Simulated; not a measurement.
**A computed series for Lu: response to strain**

The parent structure is Lu in the hcp (Mg type) structure (space group P6_3/mmc, No. 194; relaxed with 0.1 eV smearing).

```yaml
crystal:
  lattice:
    - [3.44317, 0.00000, 0.00000]
    - [-1.72159, 2.98188, 0.00000]
    - [0.00000, 0.00000, 5.36685]
  atoms:
    - { symbol: Lu, position: [0.66667, 0.33333, 0.75000] }
    - { symbol: Lu, position: [0.33333, 0.66667, 0.25000] }
```

Cartesian axes are those of the cell as printed.

Strains are applied to the cell and any free atomic positions relax.

Calculations: PBEsol, PAW, 420 eV (no spin-orbit coupling).

Notes on the quantities. energy relative to the base: free energy F.

```csv
case,energy relative to the base,volume per atom
base,0 meV/atom,27.55 Å³
uniaxial strain ε_xx = −3.00 %,+8.0 meV/atom,26.72 Å³
uniaxial strain ε_xx = −2.50 %,+5.5 meV/atom,26.86 Å³
uniaxial strain ε_xx = −1.50 %,+1.9 meV/atom,27.14 Å³
uniaxial strain ε_xx = −1.00 %,+0.9 meV/atom,27.28 Å³
uniaxial strain ε_xx = −0.50 %,+0.2 meV/atom,27.41 Å³
uniaxial strain ε_xx = +1.00 %,?,27.83 Å³
uniaxial strain ε_xx = +1.50 %,+1.8 meV/atom,27.96 Å³
uniaxial strain ε_xx = +2.00 %,+3.2 meV/atom,28.10 Å³
uniaxial strain ε_xx = +3.00 %,+7.1 meV/atom,28.38 Å³
```

**Question.** What belongs in the blanks?

**Answer.** 
- uniaxial strain ε_xx = +1.00 %, energy relative to the base: +0.8 meV/atom

No phonon test of stability was made.
